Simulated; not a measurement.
Start of a relaxation of ZnO-ML on PtSe2 (PtSe2 octahedral (1T); ZnO-ML a predicted or substrate-bound sheet, here free; layers strained to one cell):

```xyz
17
Lattice="6.4203 0.0000 0.0000 -3.2101 5.5601 0.0000 0.0000 0.0000 24.0700" Properties=species:S:1:pos:R:3 pbc="T T T"
Se    -1.0700     5.5601     9.0000
Se     2.1401     3.7067     9.0000
Se    -1.0700     1.8534     9.0000
Pt     0.0000     0.0000    10.3100
Pt     0.0000     3.7067    10.3100
Pt     3.2101     1.8534    10.3100
Se     1.0700     1.8534    11.6200
Se     1.0700     5.5601    11.6200
Se    -2.1401     3.7067    11.6200
Zn     0.0000     1.8534    15.0700
Zn    -1.6051     4.6334    15.0700
Zn     3.2101     1.8534    15.0700
Zn     1.6051     4.6334    15.0700
O      1.6051     0.9267    15.0700
O      0.0000     3.7067    15.0700
O      4.8152     0.9267    15.0700
O      3.2101     3.7067    15.0700
```

Computed with PBE+D3(BJ) (plane waves to 420 eV, PAW). Scalar-relativistic, without spin–orbit coupling. Its k-point mesh 6×6×1, Fermi–Dirac width 0.01 eV. A dipole correction is on.

Held fixed: the whole cell; free forces relaxed under 0.012 eV/Å.

Q: What does it relax into, and how much energy is released?

A: The energy falls by 0.139 eV, and the end has space group P3, which the start had and the run cannot lower; the largest move of an atom within the cell is 0.554 Å (O15).

```xyz
17
Lattice="6.4203 0.0000 0.0000 -3.2101 5.5601 0.0000 0.0000 0.0000 24.0700" Properties=species:S:1:pos:R:3 pbc="T T T"
Se    -1.0701     5.5735     9.1732
Se     2.1517     3.7001     9.1732
Se    -1.0816     1.8466     9.1732
Pt     0.0000     0.0000    10.5001
Pt     0.0000     3.7067    10.4827
Pt     3.2101     1.8534    10.5144
Se     1.0531     1.8649    11.8172
Se     1.0685     5.5397    11.8172
Se    -2.1216     3.7156    11.8172
Zn     0.0493     1.8563    14.7822
Zn    -1.6272     4.5893    14.7822
Zn     3.2101     1.8534    14.9786
Zn     1.5779     4.6746    14.7822
O      1.6231     0.8828    15.0135
O      0.0000     3.7067    14.5160
O      4.8441     0.9642    15.0135
O      3.1632     3.7131    15.0135
```
